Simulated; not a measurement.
## Effect of biaxial strain −3.00 %, plane normal [001], relaxed out of plane on LiF

Consider LiF in the rock salt structure (space group Fm-3m, No. 225; a = 4.008 Å). Axes: x, y, z lie along the cube axes.

The change: biaxial strain −3.00 %, plane normal [001], relaxed out of plane (Cartesian); in-plane vectors clamped, the third vector and the atoms free.

Method: PBEsol, PAW, cutoff 420 eV, no spin-orbit coupling. k-mesh 14×14×14 (Γ-centred); smearing 0.05 eV (Fermi–Dirac).

Volume per atom: 7.75 Å³ (base 8.05 Å³)
Space group: I4/mmm (No. 139) (base Fm-3m (No. 225))
Shortest interatomic distance: 1.944 Å (base 2.004 Å)
Energy relative to the base (free energy F): +7.0 meV/atom
Pressure (mean of the normal stresses, compression positive): 3.35 GPa (base -0.01 GPa)
Band gap: 9.31 eV (base 9.05 eV)
Gap character: direct at Γ (base direct at Γ)
Electron mass: 0.91 mₑ (at Γ) (base 0.88 mₑ (at Γ))
Valence-band top at Γ (three highest levels, from the VBM): 0.00, -0.11, -0.11 eV
Valley order (the lowest conduction-band minima on the path, energy above the VBM, named in the base's zone): Γ 9.31 eV (base Γ 9.05 eV)
Out-of-plane strain: +2.38 %
Ratio −ε⊥/ε∥: 0.79
Mean in-plane stress (compression positive): +5.0 GPa

Final structure (turned so that z lies along the plane normal):

```
CELL_PARAMETERS angstrom
      2.74896     0.00000     0.00000
      0.00000     2.74896     0.00000
      1.37448    -1.37448     2.05167
ATOMIC_POSITIONS crystal
  Li 0.00000 0.00000 0.00000
  F  0.50000 0.50000 0.00000
```

Masses are band curvatures over ±0.01 Å⁻¹ around the edge. Stability against distortions was not tested. Labels are those of the standard path for the cell's own space group.
